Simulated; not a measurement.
O on the 1x1 (110) surface of bcc Mo, one in a 3x3 cell, energies for each (63.6 Å²). Energies are against ½ O2(g), without zero-point or thermal terms; each row is named by its start.

All values below come from PBE (plane waves to 420 eV, PAW).

Set-up: 37 atoms, 6.5 Å thick at the start under the adsorbate (thin: gaps and levels are the slab's own); mesh 4x4x1; 0.1 eV smearing; dipole correction on; 18 atoms held, the rest relaxed; each run with such symmetry as its start has; spin where the adsorbate may keep a moment, no spin-orbit, no U, no dispersion correction.

A negative adsorption energy means that the adsorbate is more stable on the surface than in its reference. Heights count from the host atoms within 0.3 Å of the top one.

```tsv
starting site	E_ads (eV)	height (Å)	nearest host atom (Å)	bonded to	Δ work function (eV)	lateral drift (Å)	moment (μB)
top Mo	-2.91	1.71	Mo 1.71	Mo	0.48	0.0	0.0
hollow Mo-Mo-Mo	-4.04	1.22	Mo 2.05	3 Mo	0.05	0.1	–
bridge Mo-Mo (span 2.7 Å)	-3.49	1.43	Mo 1.95	2 Mo	0.16	0.0	–
bridge Mo-Mo (span 3.2 Å)	-3.86	1.18	Mo 2.01	4 Mo	0.02	0.0	–
```
